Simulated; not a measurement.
Start from HgTe in the zinc blende structure (space group F-43m, No. 216; a = 6.651 Å).

The other end (x = 1) is AuTe in the zinc blende structure (space group F-43m, No. 216; a hypothetical phase, not in the database extracts checked): 30.89 Å³/atom, gap zero; this end may not be an ambient phase.

Calculations: PBE (PAW; 420 eV plane waves; no spin-orbit coupling).

One thing is altered: Au replaces 66.7 % of the Hg, ordered in a cell of 6 atoms (starting symmetry P3m1) and fully relaxed.

Starting cell:

```xyz
6
Lattice="-3.2026 0.0000 -3.2026 3.2026 -3.2026 0.0000 -6.4053 -6.4053 6.4053" Properties=species:S:1:pos:R:3 pbc="T T T"
Te    -4.8040    -4.8040     4.8040
Te    -1.6013    -4.8040     1.6013
Te    -1.6013    -1.6013    -1.6013
Hg     0.0000     0.0000     0.0000
Au    -3.2026    -6.4053     3.2026
Au    -3.2026    -3.2026     0.0000
```

Question: Estimate the effect on the mixing energy.

Answer: The mixing energy amounts to +0.02 eV/atom (to 0.01 eV only: unlike meshes or grids) (against an end that may be hypothetical).

Question: Estimate the effect on the mean first-shell distances.

Answer: The mean first-shell distances amounts to Hg–Te 2.848 Å (end compound 2.880 Å), Au–Te 2.729 Å (end compound 2.717 Å).

Question: Predict the new deviation of the volume from the linear.

Answer: The deviation of the volume from the linear (Vegard-type) interpolation comes out as -0.9 %.

These are small ordered cells, not random alloys; other orderings at the same x differ. With Hg and Te present, leaving out spin-orbit coupling can change the band edges. Stability against distortions was not tested. All final runs are without spin polarisation. An odd electron count without spin: AuTe. The zero or small gap of HgTe can change with the level of theory.
